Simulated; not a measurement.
We consider Cs3Sb (Fm-3m, No. 225; cell taken from a computed entry), described by PBE0 (PAW).

Numerical settings: plane-wave cutoff 460 eV, 6×6×6 k mesh, Fermi–Dirac smearing 0.01 eV, scalar-relativistic PAW data made under PBE.

Cell (relaxed with PBEsol):

```cif
data_Cs12Sb4
_chemical_formula_sum 'Cs12 Sb4'
_space_group_name_H-M_alt 'Fm-3m'
_space_group_IT_number 225
_space_group_name_Hall '-F 4 2 3'
_cell_length_a 9.03025
_cell_length_b 9.03025
_cell_length_c 9.03025
_cell_angle_alpha 90.000
_cell_angle_beta 90.000
_cell_angle_gamma 90.000
loop_
_atom_site_label
_atom_site_type_symbol
_atom_site_symmetry_multiplicity
_atom_site_Wyckoff_symbol
_atom_site_fract_x
_atom_site_fract_y
_atom_site_fract_z
_atom_site_occupancy
Cs1 Cs 8 c 0.25000 0.25000 0.25000 1
Cs2 Cs 4 b 0.50000 0.50000 0.50000 1
Sb1 Sb 4 a 0.00000 0.00000 0.00000 1
```
(The calculation used a cell of 4 atoms; values per cell refer to that cell.)

Question: Give the computed band gap, smallest direct gap on the k points sampled and direct gap at Γ.

Answer: 
- band gap = 2.16 eV (on the SCF k mesh)
- smallest direct gap on the k points sampled = 2.40 eV
- direct gap at Γ = 2.65 eV

Note: cell and atoms aren't relaxed at this level (pressure 0.9 GPa); this cell isn't known to be the ambient phase, and symmetry holds it in the calculation.

Spin–orbit coupling is not included; with these elements it can move the gap by several tenths of an eV or more.

The computed numbers hold no vibrational or temperature effects.

The result took around 2.8 core-minutes (rough).
